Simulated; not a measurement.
**Mn on the Mo site (Mn_Mo) in monolayer 1H MoSe2**

Calculation: PBE, PAW (plane waves to 420 eV). Cell and caveats: 48-site cell; 3×3×1 Γ-centred k-points; start: the Mo site; no Hubbard U; not converged in cell size.

Neighbours after relaxation, in Å: of the Mn atom: Se 2.41, Se 2.41, Se 2.46, Se 2.46, Se 2.46, Se 2.46.

```
charge  moment (μB)  point group  largest move off a lattice site (Å)
------  -----------  -----------  -----------------------------------
0               1.0          C2v                                 0.14
```

Point groups are those of the whole cell at tolerances of 0.03 and 0.1 Å ("near" where only the looser one holds); none is given for unsettled states.

All states together cost roughly 2.3 core-hours.
